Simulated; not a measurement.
The starting structures come from a database of crystals and need not be the phases stable at ambient conditions.

# Evanescent states of GaCuS2 (I-42d, chalcopyrite, 8 atoms a cell, 18.6 Å³ an atom) along the normal of (100)

Computed with r2SCAN (plane waves, PAW).

The gap is the functional's own, uncorrected, and κ follows it; spin-orbit coupling is left out. Mid-gap means the computed energy nearest the middle.

Energies count from the valence-band top; κ is the least over a 6×4 mesh across the current.

| E (eV) | κ (1/Å) | where |
|---|---|---|
| 0.04 | 0.093 | Γ |
| 0.12 | 0.108 | Γ |
| 0.20 | 0.118 | Γ |
| 0.28 | 0.125 | Γ |
| 0.36 | (withheld) | Γ |
| 0.44 | (withheld) | Γ |
| 0.52 | (withheld) | Γ |
| 0.60 | (withheld) | Γ |
| 0.68 | (withheld) | Γ |
| 0.76 | (withheld) | Γ |
| 0.84 | 0.118 | Γ |
| 0.92 | (withheld) | Γ |
| 1.00 | 0.099 | Γ |
| 1.08 | 0.084 | Γ |
| 1.16 | 0.064 | Γ |
| 1.24 | 0.025 | Γ |

**Question.** What belongs in the gaps?

**Answer.** 
- 0.36, κ (1/Å): 0.130
- 0.44, κ (1/Å): 0.132
- 0.52, κ (1/Å): 0.133
- 0.60, κ (1/Å): 0.132
- 0.68, κ (1/Å): 0.129
- 0.76, κ (1/Å): 0.124
- 0.92, κ (1/Å): 0.110
